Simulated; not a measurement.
## Hf, response to strain

The parent structure is Hf (space group P6/mmm, No. 191; a cell from a computed database, its experimental status unchecked; relaxed with 0.1 eV smearing).

```
Hf
1.0
    4.92037     0.00000     0.00000
   -2.46019     4.26117     0.00000
    0.00000     0.00000     3.06201
Hf
3
Direct
  0.66667   0.33333   0.50000
  0.33333   0.66667   0.50000
  0.00000   0.00000   0.00000
```

Cartesian axes are those of the cell as printed.

Strains are applied to the cell and any free atomic positions relax; under biaxial strain the out-of-plane vector relaxes too.

Levels (PAW): PBEsol (420 eV, scalar-relativistic without spin-orbit coupling); PBEsol+SOC (420 eV, with spin-orbit coupling).

Pressures by level, all at the geometries relaxed with PBEsol:

```tsv
case	PBEsol	PBEsol+SOC
base	0.0 GPa	-0.3 GPa
biaxial strain +1.72 %, plane normal [001]	-2.9 GPa	-3.2 GPa
tensor shear ε_xz = −0.42 %	0.0 GPa	-0.3 GPa
```

Single points use the geometry relaxed with PBEsol. The spin-orbit shifts are approximate. Relaxations started from symmetric cells, and stability against distortions was not tested. The runs without spin-orbit coupling are not spin-polarised. This is not the structure that Hf has at room temperature and ambient pressure.
